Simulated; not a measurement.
The parent structure is Co$_{2}$P (space group P-62m, No. 189; ferromagnetic; a cell from a computed database, its experimental status unchecked).

```yaml
crystal:
  lattice:
    - [5.65566, 0.00000, 0.00000]
    - [-2.82783, 4.89794, 0.00000]
    - [0.00000, 0.00000, 3.35975]
  atoms:
    - { symbol: Co, position: [0.60138, 0.00000, 0.50000] }
    - { symbol: Co, position: [0.39862, 0.39862, 0.50000] }
    - { symbol: Co, position: [0.00000, 0.60138, 0.50000] }
    - { symbol: Co, position: [0.00000, 0.25845, 0.00000] }
    - { symbol: Co, position: [0.25845, 0.00000, 0.00000] }
    - { symbol: Co, position: [0.74155, 0.74155, 0.00000] }
    - { symbol: P, position: [0.00000, 0.00000, 0.50000] }
    - { symbol: P, position: [0.66667, 0.33333, 0.00000] }
    - { symbol: P, position: [0.33333, 0.66667, 0.00000] }
```

Cartesian axes are those of the cell as printed.

The values are results of PBEsol/PAW, no SOC, not measurements.

Now apply this change: an isotropic linear strain of +2.62 %; the atoms relax in the strained cell.

Problem. Predict the stress tensor and what it implies for the stiffness.

Solution. Stress of the strained cell less that of the base (GPa, compression positive):
```
  -17.2     0.0     0.0
    0.0   -17.2     0.0
    0.0     0.0   -15.4
```

Then B = −ΔP/(ΔV/V₀) with ΔV/V₀ = 0.0807 gives secant stiffness values (nonlinear terms included at this strain): B (at held cell shape, above the free-shape value) ≈ 205 GPa.

As a check, the harmonic strain energy −½ V₀ Δσ:ε is 42 meV/atom; the computed energy rise is 47 meV/atom.

The magnetic state is the one reached from the starting moments; the real material's order can differ, and small cells can't hold many antiferromagnetic ones. No phonon test of stability was made.
